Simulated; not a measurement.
The parent structure is GaN in the wurtzite structure (space group P6_3mc, No. 186; a = 3.2184 Å, c = 5.2432 Å). Axes: x lies along a and z along c of the hexagonal cell.

Calculations: PBE, scalar-relativistic without spin-orbit coupling.

It is then changed as follows: uniaxial strain ε_yy = +3.54 %, all other strain components held at zero; the atoms relax in the strained cell.

Problem. Predict the stress tensor and what it implies for the stiffness.

Solution. Stress of the strained cell less that of the base (GPa, compression positive):
```
  -3.36    0.00    0.00
   0.00  -10.73    0.00
   0.00    0.00   -2.58
```

Then −Δσ_ii/ε with ε = 0.0354 gives secant stiffness values (nonlinear terms included at this strain): C22 ≈ 303 GPa, C12 ≈ 95 GPa and C23 ≈ 73 GPa.

As a check, the harmonic strain energy −½ V₀ Δσ:ε is 14 meV/atom; the computed energy rise is 14 meV/atom.

Whether these cells are dynamically stable was not tested.
